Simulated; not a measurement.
Band offset of AlP/CuBr (110) on CuBr by the potential line-up, from a (110) superlattice of 7 layers of AlP and 7 of CuBr (both in the zinc blende type), in-plane lattice that of CuBr; the cell holds Al7P7Cu7Br7. Offsets are the edge of CuBr less that of AlP.

Level of theory: PBE (plane waves to 420 eV, PAW). No spin–orbit coupling; PBE gaps are too small against experiment. Its k-point mesh 6×4×1, Fermi–Dirac width 0.01 eV.

The bulk edges of AlP are for AlP stretched in plane to the lattice of CuBr and relaxed along the normal, not for free AlP; CuBr is unstrained.

| quantity (eV) | AlP (strained) | CuBr |
|---|---|---|
| valence edge over the bulk's mean potential (PBE) | 2.541 | 3.652 |
| conduction edge over the same (PBE) | 3.945 | 4.081 |

In the superlattice the mean electrostatic potential energy in CuBr lies -0.643 eV against that in AlP (PBE).

Work out the offsets and the type of alignment.

Valence: 3.652 − (2.541) + (-0.643) = +0.468 eV. Conduction: 4.081 − (3.945) + (-0.643) = -0.507 eV. Within PBE the junction is type I (straddling), with the gap of CuBr inside that of AlP. This type is not to be trusted for the real junction: PBE underestimates the gap of CuBr far more than that of AlP, and in experiment CuBr has the wider gap of the two.
